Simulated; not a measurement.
Structure of amorphous Ge12Sb12Te28C4 (periodic cell): The frame is taken from the quench, at a set temperature of 495 K (mean kinetic temperature of the ramp that ends there 499 K), run with the CHGNet potential and a short-range wall. The volume is set by the preparation, not predicted. It is a model cell: composition and starting density were chosen by hand, and all elements were melted together. Levels lie close to the Fermi energy in this frame, and no moments were tried. The stretch lasted under a few ps.

```
CELL_PARAMETERS angstrom
     12.06938     0.00000     0.00000
      0.00000    12.06938     0.00000
      0.00000     0.00000    12.06938
ATOMIC_POSITIONS crystal
  Ge 0.86788 0.90071 0.14337
  Ge 0.88242 0.03161 0.87204
  Ge 0.04811 0.39480 0.36643
  Ge 0.13492 0.22633 0.83509
  Ge 0.93890 0.62689 0.08744
  Ge 0.53188 0.46414 0.59536
  Ge 0.89699 0.07519 0.54264
  Ge 0.33289 0.93370 0.61304
  Ge 0.00331 0.73681 0.34351
  Ge 0.55521 0.73623 0.42858
  Ge 0.96680 0.79511 0.87976
  Ge 0.36704 0.80403 0.31943
  Sb 0.24168 0.50385 0.00558
  Sb 0.00696 0.32176 0.62806
  Sb 0.77228 0.25102 0.47364
  Sb 0.69101 0.85432 0.68531
  Sb 0.38990 0.46657 0.29673
  Sb 0.35708 0.06888 0.08001
  Sb 0.45866 0.11144 0.61158
  Sb 0.25067 0.15117 0.34164
  Sb 0.13569 0.87032 0.15827
  Sb 0.22817 0.73658 0.83581
  Sb 0.62271 0.29408 0.93843
  Sb 0.68375 0.91166 0.94008
  Te 0.53244 0.28890 0.13860
  Te 0.72934 0.59837 0.02469
  Te 0.22088 0.28519 0.11611
  Te 0.13451 0.92461 0.71474
  Te 0.22817 0.23565 0.57967
  Te 0.51859 0.57491 0.12537
  Te 0.12766 0.07270 0.03078
  Te 0.35274 0.62493 0.50530
  Te 0.16184 0.55775 0.21817
  Te 0.17515 0.92615 0.37964
  Te 0.83101 0.19803 0.02791
  Te 0.05814 0.55705 0.55237
  Te 0.90222 0.74490 0.67470
  Te 0.42109 0.14829 0.85047
  Te 0.53919 0.28494 0.45831
  Te 0.37614 0.82589 0.06002
  Te 0.82087 0.90999 0.40879
  Te 0.71083 0.09280 0.70147
  Te 0.61008 0.89235 0.15377
  Te 0.59808 0.65406 0.72814
  Te 0.44639 0.84842 0.78238
  Te 0.40094 0.39061 0.85333
  Te 0.74089 0.41074 0.65589
  Te 0.97444 0.36479 0.84708
  Te 0.00692 0.14441 0.36196
  Te 0.76255 0.66956 0.40053
  Te 0.85398 0.44833 0.30286
  Te 0.52067 0.96906 0.39152
  C  0.13070 0.63132 0.93408
  C  0.02128 0.66112 0.95305
  C  0.85427 0.89056 0.97296
  C  0.96523 0.78221 0.18957
```

The numbers are results of PBE, scalar-relativistic without spin-orbit coupling, PAW (unnamed code default set, large-core Te) (plane waves to 420 eV), not measurements. Sampling: one k-point at (1/4, 1/4, 1/4); Fermi-Dirac width 0.05 eV; no spin polarisation. One k-point is coarse where levels lie close to the Fermi energy, as here: forces can move by some tenths of an eV/Å on a denser mesh.

Problem. What static pressure (without the ions' kinetic part) does the frame have on this sampling and cutoff?

Solution. 1.66 GPa

Problem. What forces act on the atoms?

Solution. 
| atom | Fx | Fy | Fz |
|---|---|---|---|
| Ge1 | -0.55 | 0.48 | -0.36 |
| Ge2 | 0.26 | 0.85 | 0.55 |
| Ge3 | 1.00 | 0.35 | 0.28 |
| Ge4 | 0.84 | -0.39 | -0.12 |
| Ge5 | 0.12 | 0.53 | 1.71 |
| Ge6 | -0.28 | 0.15 | 0.63 |
| Ge7 | 0.27 | -0.75 | 1.12 |
| Ge8 | -0.42 | -0.73 | -0.29 |
| Ge9 | -0.46 | -0.03 | 0.25 |
| Ge10 | -0.72 | 0.19 | 0.14 |
| Ge11 | -1.29 | 0.63 | 0.17 |
| Ge12 | 0.15 | -0.17 | -0.13 |
| Sb13 | 0.34 | 0.29 | -0.24 |
| Sb14 | 0.03 | 0.79 | -0.93 |
| Sb15 | -0.13 | 1.10 | -0.22 |
| Sb16 | 0.30 | 0.37 | -0.66 |
| Sb17 | -0.42 | -0.04 | 0.28 |
| Sb18 | 0.47 | 0.36 | 0.36 |
| Sb19 | 0.58 | 0.20 | 0.03 |
| Sb20 | 0.21 | 0.52 | 0.18 |
| Sb21 | -0.98 | -1.29 | -0.80 |
| Sb22 | 0.89 | 0.00 | -0.59 |
| Sb23 | 0.67 | -0.11 | -0.80 |
| Sb24 | -0.25 | -0.18 | -1.27 |
| Te25 | 0.16 | -0.04 | 1.17 |
| Te26 | 0.03 | -0.15 | -0.68 |
| Te27 | -0.15 | 0.61 | 0.11 |
| Te28 | -0.14 | 0.12 | 0.18 |
| Te29 | 0.41 | -0.28 | -0.02 |
| Te30 | -0.51 | 0.23 | 0.28 |
| Te31 | -0.96 | -0.14 | -0.35 |
| Te32 | 0.33 | 0.01 | -0.76 |
| Te33 | -0.46 | 0.49 | 1.24 |
| Te34 | 0.08 | -0.68 | 0.85 |
| Te35 | -0.17 | -0.43 | -0.03 |
| Te36 | 0.15 | -0.85 | -0.04 |
| Te37 | -0.05 | -0.27 | 0.01 |
| Te38 | 0.24 | -0.04 | 0.30 |
| Te39 | -0.71 | 0.05 | -1.14 |
| Te40 | 0.07 | -0.40 | 0.13 |
| Te41 | 0.20 | 0.23 | 0.06 |
| Te42 | -0.04 | 0.84 | 0.45 |
| Te43 | -0.05 | 0.05 | 0.79 |
| Te44 | -0.57 | -1.59 | 0.58 |
| Te45 | 0.59 | 0.39 | -0.26 |
| Te46 | 0.12 | 0.08 | -1.03 |
| Te47 | 0.02 | 0.31 | 0.05 |
| Te48 | -0.39 | 0.21 | 1.00 |
| Te49 | 0.38 | 0.46 | -1.20 |
| Te50 | 0.96 | -0.76 | 0.01 |
| Te51 | -1.17 | -0.13 | -0.28 |
| Te52 | -0.32 | -0.16 | 0.27 |
| C53 | -2.46 | 0.06 | 0.57 |
| C54 | 2.09 | -0.44 | -0.24 |
| C55 | 1.23 | -0.18 | -0.48 |
| C56 | 0.41 | -0.73 | -0.81 |
(forces in eV/Å)
